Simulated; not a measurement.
Structures of equal composition on the (111)B surface of zinc-blende GaAs (As plane on top): 2x2 In adatom at H3; 2x2 In adatom at T4. The slabs share one bottom face, and each structure is named by its start. These are constructed structures in small cells; real faces may alloy, dewet or reconstruct in larger ones, and not all known structures of the face are among them. Slabs of about 14 Å with all that they carry, Fermi-Dirac smearing of 0.025 eV. Bottom of the slabs: H caps on 3 of the 4 sites of the 2x2 cell, the fourth left bare. Gaps are those of the whole thin slab with both its faces, not of the top face alone. Relaxed from the named starts with such symmetry as they have, on meshes of like density; energies extrapolated to zero smearing; no spin-orbit coupling, no U. Spin-polarised runs, if any, are marked in brackets, and their order is one that fits the cell; the others ran without spin. Where a second, spin-polarised start was run, the lower counts.

Host crystal: zinc-blende GaAs, with a band gap (PBE, scalar-relativistic without spin-orbit coupling).

Computed with PBE (plane waves to 420 eV, PAW).

Problem. Order them by energy per 1x1 cell (lowest first) at the level PBE.

Solution. 2x2 In adatom at H3 (0.000 eV, no gap over 0.04 eV on the mesh), 2x2 In adatom at T4 (0.013 eV, a narrow gap of 0.04 eV by band count)
